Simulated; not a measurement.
Structure of molten zirconia (Zr24O48) (periodic cell): The frame is taken from the liquid, at a set temperature of 3300 K (mean kinetic temperature of the stretch 3042 K), run with the CHGNet potential and a short-range wall. O atoms were pushed apart under 1.9 Å during the dynamics, to hinder bonds among them. The volume is set by the preparation, not predicted. It is a model cell: composition and starting density were chosen by hand, and all elements were melted together. The stretch lasted under a few ps.

```yaml
crystal:
  lattice:
    - [9.99170, 0.00000, 0.00000]
    - [0.00000, 9.99170, 0.00000]
    - [0.00000, 0.00000, 9.99170]
  atoms:
    - { symbol: Zr, position: [0.18538, 0.06106, 0.93387] }
    - { symbol: Zr, position: [0.12826, 0.42329, 0.87294] }
    - { symbol: Zr, position: [0.70708, 0.94173, 0.30867] }
    - { symbol: Zr, position: [0.41483, 0.86627, 0.10273] }
    - { symbol: Zr, position: [0.95483, 0.41041, 0.24018] }
    - { symbol: Zr, position: [0.36774, 0.38247, 0.18939] }
    - { symbol: Zr, position: [0.55134, 0.49951, 0.64138] }
    - { symbol: Zr, position: [0.12663, 0.08943, 0.23817] }
    - { symbol: Zr, position: [0.60541, 0.55295, 0.30933] }
    - { symbol: Zr, position: [0.69481, 0.22256, 0.17262] }
    - { symbol: Zr, position: [0.38365, 0.82862, 0.43567] }
    - { symbol: Zr, position: [0.02916, 0.75583, 0.07405] }
    - { symbol: Zr, position: [0.29121, 0.74390, 0.83684] }
    - { symbol: Zr, position: [0.24026, 0.20034, 0.59803] }
    - { symbol: Zr, position: [0.88568, 0.08950, 0.91266] }
    - { symbol: Zr, position: [0.99188, 0.74061, 0.40666] }
    - { symbol: Zr, position: [0.92449, 0.02524, 0.55484] }
    - { symbol: Zr, position: [0.55811, 0.16466, 0.50465] }
    - { symbol: Zr, position: [0.86207, 0.34804, 0.53170] }
    - { symbol: Zr, position: [0.22794, 0.53124, 0.52438] }
    - { symbol: Zr, position: [0.87564, 0.71354, 0.77386] }
    - { symbol: Zr, position: [0.49290, 0.27214, 0.87559] }
    - { symbol: Zr, position: [0.79339, 0.44742, 0.94379] }
    - { symbol: Zr, position: [0.57296, 0.89789, 0.76055] }
    - { symbol: O, position: [0.57546, 0.45298, 0.83163] }
    - { symbol: O, position: [0.19141, 0.71730, 0.38524] }
    - { symbol: O, position: [0.39305, 0.34912, 0.58023] }
    - { symbol: O, position: [0.32290, 0.24906, 0.79207] }
    - { symbol: O, position: [0.68078, 0.69907, 0.70159] }
    - { symbol: O, position: [0.59760, 0.10943, 0.84985] }
    - { symbol: O, position: [0.81543, 0.95571, 0.78319] }
    - { symbol: O, position: [0.52223, 0.79095, 0.26616] }
    - { symbol: O, position: [0.03627, 0.94206, 0.89100] }
    - { symbol: O, position: [0.58830, 0.10304, 0.29040] }
    - { symbol: O, position: [0.56344, 0.83232, 0.95469] }
    - { symbol: O, position: [0.83103, 0.73613, 0.94642] }
    - { symbol: O, position: [0.74977, 0.08530, 0.49272] }
    - { symbol: O, position: [0.93744, 0.95647, 0.37457] }
    - { symbol: O, position: [0.57810, 0.84985, 0.48343] }
    - { symbol: O, position: [0.10597, 0.66117, 0.86411] }
    - { symbol: O, position: [0.12256, 0.38667, 0.62522] }
    - { symbol: O, position: [0.75858, 0.26018, 0.98677] }
    - { symbol: O, position: [0.78536, 0.77014, 0.22161] }
    - { symbol: O, position: [0.41256, 0.04920, 0.51605] }
    - { symbol: O, position: [0.09003, 0.11362, 0.45321] }
    - { symbol: O, position: [0.71812, 0.47058, 0.50281] }
    - { symbol: O, position: [0.44799, 0.61038, 0.45993] }
    - { symbol: O, position: [0.31529, 0.96693, 0.30390] }
    - { symbol: O, position: [0.04900, 0.19640, 0.95521] }
    - { symbol: O, position: [0.24573, 0.38658, 0.34273] }
    - { symbol: O, position: [0.01693, 0.24079, 0.20266] }
    - { symbol: O, position: [0.32026, 0.60008, 0.69202] }
    - { symbol: O, position: [0.84597, 0.53127, 0.78082] }
    - { symbol: O, position: [0.99411, 0.47123, 0.45752] }
    - { symbol: O, position: [0.25150, 0.73729, 0.03428] }
    - { symbol: O, position: [0.96379, 0.81035, 0.60449] }
    - { symbol: O, position: [0.40987, 0.80018, 0.67851] }
    - { symbol: O, position: [0.61124, 0.30669, 0.63634] }
    - { symbol: O, position: [0.42314, 0.55051, 0.19875] }
    - { symbol: O, position: [0.35397, 0.93291, 0.89648] }
    - { symbol: O, position: [0.03210, 0.60758, 0.23452] }
    - { symbol: O, position: [0.16158, 0.07469, 0.71031] }
    - { symbol: O, position: [0.25557, 0.09314, 0.11033] }
    - { symbol: O, position: [0.07260, 0.92740, 0.12531] }
    - { symbol: O, position: [0.77508, 0.05555, 0.13315] }
    - { symbol: O, position: [0.82467, 0.28897, 0.36202] }
    - { symbol: O, position: [0.77060, 0.47355, 0.23855] }
    - { symbol: O, position: [0.27643, 0.47244, 0.96712] }
    - { symbol: O, position: [0.52158, 0.33313, 0.06960] }
    - { symbol: O, position: [0.90859, 0.19569, 0.71596] }
    - { symbol: O, position: [0.54039, 0.34740, 0.29872] }
    - { symbol: O, position: [0.98035, 0.45770, 0.02923] }
```

Calculation: PBE, scalar-relativistic without spin-orbit coupling (plane waves to 420 eV, PAW). Sampling: the zone centre alone; Fermi-Dirac width 0.1 eV; no spin polarisation.

Task: What static pressure (without the ions' kinetic part) does the frame have on this sampling and cutoff?

Result: 0.26 GPa

Task: Which atoms bear the largest forces, and how large is the r.m.s. force component?

Result: Zr8 (7.25 eV/Å along [-0.28, -0.38, 0.88]), O53 (6.41 eV/Å along [0.14, -0.99, -0.10]), Zr21 (6.22 eV/Å along [0.01, 0.85, -0.53]), Zr1 (6.00 eV/Å along [0.17, -0.27, -0.95]), O63 (5.81 eV/Å along [0.88, 0.40, -0.27]), Zr5 (5.57 eV/Å along [0.42, 0.79, 0.45]), Zr17 (5.44 eV/Å along [0.42, 0.07, 0.90]), O36 (5.21 eV/Å along [0.24, -0.10, 0.97]). The r.m.s. component is 1.90 eV/Å.
